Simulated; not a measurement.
Consider Ge vacancy in rutile GeO2, charge state -4. All values below come from PBE, PAW (plane waves to 420 eV).

Cell of 72 host sites held at the relaxed PBE lattice; one k-point at (0.250, 0.250, 0.250); Fermi-Dirac width 0.01 eV, spin-restricted; finite-size errors left in. Energies are static. The charge state is imposed; whether it is stable for some Fermi level was not computed. Forms of the defect that were not tried may lie lower.

Barriers: single points on a 2×2×2 k-point mesh shifted by half a step at the bands' geometries.

Relaxed starting cell (atoms counted from 1):

```yaml
crystal:
  lattice:
    - [8.97484, 0.00000, 0.00000]
    - [0.00000, 8.97484, 0.00000]
    - [0.00000, 0.00000, 8.71511]
  atoms:
    - { symbol: Ge, position: [0.99984, 0.99970, 0.32127] }
    - { symbol: Ge, position: [0.00006, 0.99993, 0.68021] }
    - { symbol: Ge, position: [0.99995, 0.49980, 0.00073] }
    - { symbol: Ge, position: [0.99996, 0.49978, 0.33435] }
    - { symbol: Ge, position: [0.99995, 0.49984, 0.66711] }
    - { symbol: Ge, position: [0.49996, 0.99981, 0.00073] }
    - { symbol: Ge, position: [0.49993, 0.99981, 0.33435] }
    - { symbol: Ge, position: [0.49998, 0.99980, 0.66711] }
    - { symbol: Ge, position: [0.49995, 0.49981, 0.00074] }
    - { symbol: Ge, position: [0.49993, 0.49979, 0.33293] }
    - { symbol: Ge, position: [0.49998, 0.49984, 0.66853] }
    - { symbol: Ge, position: [0.24766, 0.24750, 0.16313] }
    - { symbol: Ge, position: [0.24971, 0.24955, 0.50064] }
    - { symbol: Ge, position: [0.24780, 0.24764, 0.83816] }
    - { symbol: Ge, position: [0.24166, 0.75805, 0.16852] }
    - { symbol: Ge, position: [0.24596, 0.75382, 0.50073] }
    - { symbol: Ge, position: [0.24171, 0.75810, 0.83295] }
    - { symbol: Ge, position: [0.75818, 0.24153, 0.16852] }
    - { symbol: Ge, position: [0.75394, 0.24581, 0.50073] }
    - { symbol: Ge, position: [0.75824, 0.24159, 0.83295] }
    - { symbol: Ge, position: [0.75212, 0.75197, 0.16331] }
    - { symbol: Ge, position: [0.75021, 0.75006, 0.50083] }
    - { symbol: Ge, position: [0.75225, 0.75210, 0.83834] }
    - { symbol: O, position: [0.16040, 0.16028, 0.00045] }
    - { symbol: O, position: [0.15576, 0.15560, 0.33418] }
    - { symbol: O, position: [0.15588, 0.15572, 0.66706] }
    - { symbol: O, position: [0.15478, 0.65069, 0.00073] }
    - { symbol: O, position: [0.15655, 0.64703, 0.33735] }
    - { symbol: O, position: [0.15647, 0.64716, 0.66414] }
    - { symbol: O, position: [0.65084, 0.15464, 0.00072] }
    - { symbol: O, position: [0.64716, 0.15641, 0.33736] }
    - { symbol: O, position: [0.64731, 0.15633, 0.66414] }
    - { symbol: O, position: [0.64767, 0.64756, 0.00075] }
    - { symbol: O, position: [0.65366, 0.65351, 0.33347] }
    - { symbol: O, position: [0.65371, 0.65356, 0.66808] }
    - { symbol: O, position: [0.09607, 0.40474, 0.16834] }
    - { symbol: O, position: [0.09477, 0.40142, 0.50072] }
    - { symbol: O, position: [0.09611, 0.40486, 0.83305] }
    - { symbol: O, position: [0.10138, 0.89810, 0.17768] }
    - { symbol: O, position: [0.09542, 0.90434, 0.50073] }
    - { symbol: O, position: [0.10168, 0.89840, 0.82380] }
    - { symbol: O, position: [0.59789, 0.40190, 0.16923] }
    - { symbol: O, position: [0.59596, 0.40380, 0.50073] }
    - { symbol: O, position: [0.59786, 0.40188, 0.83224] }
    - { symbol: O, position: [0.59490, 0.90365, 0.16841] }
    - { symbol: O, position: [0.59834, 0.90498, 0.50074] }
    - { symbol: O, position: [0.59503, 0.90370, 0.83313] }
    - { symbol: O, position: [0.40488, 0.09593, 0.16834] }
    - { symbol: O, position: [0.40157, 0.09463, 0.50073] }
    - { symbol: O, position: [0.40502, 0.09598, 0.83305] }
    - { symbol: O, position: [0.40204, 0.59774, 0.16923] }
    - { symbol: O, position: [0.40394, 0.59583, 0.50073] }
    - { symbol: O, position: [0.40202, 0.59773, 0.83224] }
    - { symbol: O, position: [0.89821, 0.10124, 0.17769] }
    - { symbol: O, position: [0.90448, 0.09529, 0.50073] }
    - { symbol: O, position: [0.89853, 0.10154, 0.82379] }
    - { symbol: O, position: [0.90379, 0.59473, 0.16842] }
    - { symbol: O, position: [0.90513, 0.59820, 0.50074] }
    - { symbol: O, position: [0.90383, 0.59487, 0.83312] }
    - { symbol: O, position: [0.35222, 0.35208, 0.00072] }
    - { symbol: O, position: [0.34620, 0.34606, 0.33338] }
    - { symbol: O, position: [0.34625, 0.34612, 0.66799] }
    - { symbol: O, position: [0.34907, 0.84498, 0.00074] }
    - { symbol: O, position: [0.35260, 0.84330, 0.33733] }
    - { symbol: O, position: [0.35273, 0.84322, 0.66412] }
    - { symbol: O, position: [0.84512, 0.34893, 0.00074] }
    - { symbol: O, position: [0.84343, 0.35246, 0.33734] }
    - { symbol: O, position: [0.84335, 0.35260, 0.66411] }
    - { symbol: O, position: [0.83953, 0.83931, 0.00101] }
    - { symbol: O, position: [0.84404, 0.84390, 0.33440] }
    - { symbol: O, position: [0.84416, 0.84402, 0.66730] }
```
Cell charge -4.

End state 1 differs by these moves (Å; atoms that move under 0.08 Å are left out):

```csv
atom,element,Δx,Δy,Δz
1,Ge,0.00,0.00,-2.69
2,Ge,0.00,0.00,-0.23
39,O,0.00,0.00,-0.18
40,O,0.05,-0.06,0.09
41,O,-0.06,0.05,0.09
54,O,0.00,0.00,-0.18
55,O,-0.06,0.05,0.09
56,O,0.05,-0.06,0.09
```

Predict the forward and backward barriers to end state 1 from PBE, PAW.

forward 2.41 eV, backward 2.41 eV; at the saddle point atom 1 has neighbours 2 O at 1.68, O at 1.80, O at 2.15 Å. The saddle point's order was not checked, and it lies on a symmetry element of the cell, where a band can be held.
